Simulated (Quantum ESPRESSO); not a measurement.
## A self-consistent single point of the (111) slab of HgTe (cut from a parent of space group no. 216; 16 atoms in the cell) with Quantum ESPRESSO

Method: PBE, GBRV 1.5 ultrasoft (PBE) pseudopotentials (plane waves; Quantum ESPRESSO).

Input as run:

```fortran
&control
    calculation = 'scf'
    prefix = 'HgTe'
    outdir = './work'
    pseudo_dir = './'
    tprnfor = .true.
    tstress = .true.
/
&system
    ibrav = 0
    nat = 16
    ntyp = 2
    ecutwfc = 40
    ecutrho = 200
    occupations = 'smearing'
    smearing = 'fermi-dirac'
    degauss = 0.0073499
/
&electrons
    conv_thr = 1e-10
    mixing_beta = 0.3
/
ATOMIC_SPECIES
Hg   200.5920  hg_pbe_v1.uspp.F.UPF
Te   127.6000  te_pbe_v1.uspp.F.UPF
ATOMIC_POSITIONS crystal
Hg    0.7083333333    0.7083333333    0.4770000000
Hg    0.2083333333    0.2083333333    0.4770000000
Hg    0.7083333333    0.2083333333    0.4770000000
Hg    0.2083333333    0.7083333333    0.4770000000
Hg    0.3750000000    0.3750000000    0.6609870000
Hg    0.8750000000    0.8750000000    0.6609870000
Hg    0.3750000000    0.8750000000    0.6609870000
Hg    0.8750000000    0.3750000000    0.6609870000
Te    0.2083333333    0.7083333333    0.3390130000
Te    0.7083333333    0.2083333333    0.3390130000
Te    0.2083333333    0.2083333333    0.3390130000
Te    0.7083333333    0.7083333333    0.3390130000
Te    0.8750000000    0.3750000000    0.5230000000
Te    0.3750000000    0.8750000000    0.5230000000
Te    0.8750000000    0.8750000000    0.5230000000
Te    0.3750000000    0.3750000000    0.5230000000
K_POINTS automatic
3 3 1  0 0 0
CELL_PARAMETERS angstrom
   9.2105669970     0.0000000000     0.0000000000
   4.6052834985     7.9765850026     0.0000000000
   0.0000000000     0.0000000000    20.6482000000
```

Output, abridged:

```
     Found identity + ( -0.5000  0.5000  0.0000) symmetry
     This is a supercell, fractional translations are disabled
     Message from routine setup:
     using ibrav=0 with symmetry is DISCOURAGED, use correct ibrav instead
     G-vector sticks info
     --------------------
     sticks:   dense  smooth     PW     G-vecs:    dense   smooth      PW
     Sum        4177    3331    913               488671   349747   48969

     bravais-lattice index     =            0
     lattice parameter (alat)  =      17.4054  a.u.
     unit-cell volume          =   10237.2230 (a.u.)^3
     number of atoms/cell      =           16
     number of atomic types    =            2
     number of electrons       =       144.00
     number of Kohn-Sham states=           86
     kinetic-energy cutoff     =      40.0000  Ry
     charge density cutoff     =     200.0000  Ry
     scf convergence threshold =      1.0E-10
     mixing beta               =       0.3000
     number of iterations used =            8  plain     mixing
     Exchange-correlation= SLA  PW   PBE  PBE
                           (   1   4   3   4   0   0   0)

     crystal axes: (cart. coord. in units of alat)
               a(1) = (   1.000000   0.000000   0.000000 )
               a(2) = (   0.500000   0.866025   0.000000 )
               a(3) = (   0.000000   0.000000   2.241795 )

     reciprocal axes: (cart. coord. in units 2 pi/alat)
               b(1) = (  1.000000 -0.577350  0.000000 )
               b(2) = (  0.000000  1.154701  0.000000 )
               b(3) = (  0.000000  0.000000  0.446071 )

     ./hg_pbe_v1.uspp.F.UPF
     Pseudo is Ultrasoft + core correction, Zval = 12.0
     Using radial grid of  985 points,  6 beta functions with:
     Q(r) pseudized with  8 coefficients,  rinner =    2.000   2.000   2.000
                                                       2.000   2.000

     ./te_pbe_v1.uspp.F.UPF
   [... lines left out ...]
        11        Te     tau(  11) = (   0.3125000   0.1804220   0.7599975  )
        12        Te     tau(  12) = (   1.0625000   0.6134347   0.7599975  )
        13        Te     tau(  13) = (   1.0625000   0.3247595   1.1724586  )
        14        Te     tau(  14) = (   0.8125000   0.7577722   1.1724586  )
        15        Te     tau(  15) = (   1.3125000   0.7577722   1.1724586  )
        16        Te     tau(  16) = (   0.5625000   0.3247595   1.1724586  )

     number of k points=     4  Fermi-Dirac smearing, width (Ry)=  0.0073
                       cart. coord. in units 2pi/alat
        k(    1) = (   0.0000000   0.0000000   0.0000000), wk =   0.2222222
        k(    2) = (   0.0000000   0.3849002   0.0000000), wk =   0.8888889
        k(    3) = (   0.3333333  -0.5773503   0.0000000), wk =   0.4444444
        k(    4) = (   0.3333333   0.1924501   0.0000000), wk =   0.4444444

     Dense  grid:   488671 G-vectors     FFT dimensions: (  80,  80, 180)

     Smooth grid:   349747 G-vectors     FFT dimensions: (  72,  72, 160)

     Initial potential from superposition of free atoms

     starting charge     143.9978, renormalised to     144.0000

     negative rho (up, down):  2.679E-04 0.000E+00
     Self-consistent Calculation

     iteration #  1     ecut=    40.00 Ry     beta= 0.30
     Davidson diagonalization with overlap
     ethr =  1.00E-02,  avg # of iterations =  3.0

     negative rho (up, down):  5.100E-05 0.000E+00

     total energy              =   -1071.57919292 Ry
     estimated scf accuracy    <       4.67752697 Ry

     iteration #  2     ecut=    40.00 Ry     beta= 0.30
     Davidson diagonalization with overlap
     ethr =  3.25E-03,  avg # of iterations =  9.2

     negative rho (up, down):  7.384E-05 0.000E+00

     total energy              =   -1070.43365036 Ry
     estimated scf accuracy    <      80.01120522 Ry

     iteration #  3     ecut=    40.00 Ry     beta= 0.30
     Davidson diagonalization with overlap
     ethr =  3.25E-03,  avg # of iterations =  4.5

     negative rho (up, down):  1.388E-04 0.000E+00

     total energy              =   -1073.61271679 Ry
     estimated scf accuracy    <       2.85747030 Ry

   [... 19 blocks of this kind left out ...]

     iteration # 23     ecut=    40.00 Ry     beta= 0.30
     Davidson diagonalization with overlap
     ethr =  6.84E-13,  avg # of iterations =  1.5

     negative rho (up, down):  2.445E-04 0.000E+00

     total energy              =   -1073.71420319 Ry
     estimated scf accuracy    <          2.9E-10 Ry

     iteration # 24     ecut=    40.00 Ry     beta= 0.30
     Davidson diagonalization with overlap
     ethr =  2.01E-13,  avg # of iterations =  2.0

     negative rho (up, down):  2.446E-04 0.000E+00
     End of self-consistent calculation

          k = 0.0000 0.0000 0.0000 ( 43849 PWs)   bands (ev):

   -12.7517 -12.3663 -12.3663 -12.3663 -11.3140 -11.1197 -11.1197 -11.1197
    -8.2140  -8.2140  -8.0507  -8.0507  -8.0507  -8.0079  -8.0079  -8.0079
    -7.9500  -7.7567  -7.7567  -7.7567  -7.7541  -7.7541  -7.7222  -7.7222
    -7.7222  -7.6773  -7.6773  -7.6773  -7.2778  -7.1869  -7.1869  -7.1869
    -7.1137  -7.1137  -7.1137  -7.0998  -7.0998  -7.0998  -7.0875  -7.0875
    -7.0617  -7.0617  -7.0422  -7.0422  -7.0422  -6.9802  -6.9802  -6.9802
    -6.1921  -6.1921  -6.1921  -5.5871  -4.5368  -4.5368  -4.5368  -3.7759
    -2.7994  -2.7994  -2.7994  -2.7069  -2.7069  -2.7069  -2.4652  -2.4652
    -2.4652  -1.7170  -1.7170  -1.4024  -1.3694  -1.3694  -1.3694  -1.2264
    -1.2264  -1.2264  -0.8652  -0.8652  -0.5146   0.3526   0.3526   0.3526
     1.1634   1.1634   1.1634   2.4649   3.0274   3.0274

          k = 0.0000 0.3849 0.0000 ( 43704 PWs)   bands (ev):

   -12.6608 -12.4683 -12.3676 -12.3676 -11.2672 -11.1702 -11.1201 -11.1201
    -8.1733  -8.1705  -8.0875  -8.0628  -8.0628  -8.0534  -7.9507  -7.9507
    -7.9263  -7.8544  -7.8196  -7.8196  -7.7528  -7.7526  -7.7382  -7.7375
    -7.7375  -7.7256  -7.6665  -7.6665  -7.2713  -7.2431  -7.1983  -7.1983
    -7.1124  -7.1119  -7.1119  -7.0967  -7.0965  -7.0904  -7.0852  -7.0852
    -7.0684  -7.0651  -7.0487  -7.0487  -7.0417  -7.0009  -6.9956  -6.9956
    -6.0411  -6.0411  -5.6263  -5.4829  -4.6077  -4.5068  -4.5068  -4.0004
    -3.3640  -3.3640  -2.7055  -2.5771  -2.5621  -2.4867  -2.4867  -2.3379
    -2.3379  -2.2342  -2.0303  -1.5903  -1.5903  -1.5408  -1.3727  -1.2999
    -1.2999  -1.2680  -1.1408  -0.9592   0.4549   0.6257   0.7754   0.7754
     1.6455   1.6880   1.6880   2.6612   2.7082   2.7082

   [... 2 blocks of this kind left out ...]

     the Fermi energy is    -1.3015 ev

!    total energy              =   -1073.71420319 Ry
     estimated scf accuracy    <          9.8E-11 Ry
     smearing contrib. (-TS)   =      -0.06067971 Ry
     internal energy E=F+TS    =   -1073.65352347 Ry

     The total energy is F=E-TS. E is the sum of the following terms:
   [... lines left out ...]
     atom    5 type  1   force =    -0.00000016   -0.00000009    0.03033869
     atom    6 type  1   force =    -0.00000020   -0.00000011    0.03033931
     atom    7 type  1   force =     0.00000004    0.00000003    0.03033853
     atom    8 type  1   force =     0.00000005    0.00000002    0.03033853
     atom    9 type  2   force =    -0.00000014   -0.00000001    0.01746231
     atom   10 type  2   force =    -0.00000008   -0.00000012    0.01746231
     atom   11 type  2   force =     0.00000004    0.00000002    0.01746240
     atom   12 type  2   force =     0.00000007    0.00000004    0.01746238
     atom   13 type  2   force =     0.00000007    0.00000004   -0.01436525
     atom   14 type  2   force =     0.00000007    0.00000004   -0.01436525
     atom   15 type  2   force =    -0.00000010   -0.00000006   -0.01436540
     atom   16 type  2   force =    -0.00000010   -0.00000006   -0.01436524

     Total force =     0.100989     Total SCF correction =     0.000029

     negative rho (up, down):  2.446E-04 0.000E+00
          total   stress  (Ry/bohr**3)                   (kbar)     P=        0.78
  -0.00001106   0.00000000   0.00000000           -1.63        0.00        0.00
   0.00000000  -0.00001106   0.00000000            0.00       -1.63        0.00
   0.00000000   0.00000000   0.00003806            0.00        0.00        5.60

   JOB DONE.
```

The run converged in 24 iterations.

The starting cell comes from a database of computed structures (which also holds hypothetical and non-ambient phases and stackings), without a prior relaxation at this level. The slab is cut from that crystal, and its faces are unrelaxed. Its lattice was rescaled in the plane by a random factor within 2.5 % of one. Spin polarisation is off, though cut faces can carry moments; the slab shows no gap. The two faces of this cut differ, and no dipole correction was used.

Cost on one core of a shared machine: roughly 10 min.
